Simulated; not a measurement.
SnS2 (model structure, started from the SiS2 type, Ibam, No. 72, 6 atoms in the cell): properties by level of theory

| level (code) | equilibrium volume per atom (Å³/atom) | enthalpy of formation (eV/atom) |
|---|---|---|
| PBE | 38.15 | -0.313 |
| PBEsol | … | … |
| PBE-D3(BJ) | 28.43 | … |

Question: Some entries are withheld; supply them.

Answer: 
- PBEsol, equilibrium volume per atom (Å³/atom): 30.68
- PBEsol, enthalpy of formation (eV/atom): -0.268
- PBE-D3(BJ), enthalpy of formation (eV/atom): -0.276

The program's density-functional and Hartree–Fock values are scalar-relativistic unless marked +SOC, with PAW data made under PBE.

Static lattice: no zero-point or thermal effects.

A model structure was made by putting elements into a prototype or built by hand; it is no filed structure, need not be a known phase, and can be a saddle point held by its symmetry.
